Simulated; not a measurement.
We consider CaBr₂ (Pnnm, No. 58), described by r²SCAN-D4 (PAW).

Settings: plane-wave cutoff 500 eV, 6×6×10 k mesh (along the axes of the cell as run), gaussian smearing 0.02 eV, scalar-relativistic PAW data made under PBE.

Cell (relaxed at this level):

```yaml
crystal:
  lattice:
    - [6.52260, 0.00000, 0.00000]
    - [0.00000, 6.91394, 0.00000]
    - [0.00000, 0.00000, 4.31130]
  atoms:
    - { symbol: Ca, position: [0.00000, 0.00000, 0.00000] }
    - { symbol: Ca, position: [0.50000, 0.50000, 0.50000] }
    - { symbol: Br, position: [0.25793, 0.34206, 0.00000] }
    - { symbol: Br, position: [0.74207, 0.65794, 0.00000] }
    - { symbol: Br, position: [0.75793, 0.15794, 0.50000] }
    - { symbol: Br, position: [0.24207, 0.84206, 0.50000] }
```

Problem. Estimate the band gap that the calculation returns.

Solution. 
band gap: 5.14 eV (on the SCF k mesh)

Spin–orbit coupling is not included.

Computed values are for the static lattice.

It cost about 4 core-minutes (a rough figure) of CPU time.
